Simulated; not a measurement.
Antifluorite K2O, treated with rVV10 (plane waves, PAW).

Numerical settings: plane-wave cutoff 520 eV, 10×10×10 k mesh, Fermi–Dirac smearing 0.01 eV, scalar-relativistic PAW data made under PBE.

The cell is scaled about its equilibrium volume:

| V (Å³/atom) | P (GPa) | direct gap at Γ (eV) | smallest gap on the k mesh (eV) |
|---|---|---|---|
| 20.564 | 2.23 | 2.349 | 1.758 |
| 21.002 | 1.40 | 2.249 | 1.692 |
| 21.439 | 0.66 | 2.154 | 1.628 |
| 21.877 | 0.00 | 2.063 | 1.567 |
| 22.315 | -0.59 | 1.977 | 1.508 |
| 22.752 | -1.13 | 1.895 | 1.453 |
| 23.190 | -1.60 | 1.818 | 1.399 |

The fundamental gap (1.57 eV at the equilibrium volume, with added k points) lies elsewhere than Γ–Γ.

The program is a first-principles code.
